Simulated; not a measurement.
Cost and result by functional for the adsorption energy of Cl on the 1x1 (100) surface of rock-salt MgO (cut with top plane Mg + O), one in a 2x2 cell, started at the site 'bridge Mg-O (span 2.1 Å)', in the program (plane waves, PAW). Single points on the PBE structure, on one kind of machine; costs are rough ratios of the slab run's core time (references not counted) to the cheapest single point. r2SCAN's cost holds its higher cutoff (500 against 420 eV). Differences are taken against r2SCAN for comparison alone: no measured value is at hand, so the table doesn't rank accuracy. The points keep PBE's geometry, so the relaxation of a polaron and the settling of charge on one site are left out.

Set-up: 33 atoms, 6.4 Å thick at the start under the adsorbate (thin: gaps and levels are the slab's own); mesh 3x3x1; 0.01 eV smearing; dipole correction on; 16 atoms held, the rest relaxed; start symmetry kept, larger cells not searched; spin-polarised, ending with about 1.0 μB a cell; orders that need a larger cell were not tried, no spin-orbit, no U, no dispersion correction. At the end it is bonded to Mg. In PBE it is, or lies within 0.03 eV of, the lowest of the starts that converged. These notes are the PBE run's. RPBE: The program's check for a lower electronic state was not made. r2SCAN: The program's check for a lower electronic state was not made. Adsorption energies are against ½ Cl2(g). A negative adsorption energy means that the adsorbate is more stable on the surface than in its reference.

```
functional                     relative cost  adsorption energy (eV)  less r2SCAN (eV)
-----------------------------  -------------  ----------------------  ----------------
RPBE                                       1                    0.22              0.26
r2SCAN                                     1                   -0.03              0.00
PBE (the relaxed run's value)              –                    0.16              0.19
```

The values span 0.26 eV, while the single points' costs differ by a factor of roughly 1. Differences are of unrounded values.

The program is a quantum-chemistry and plane-wave code.
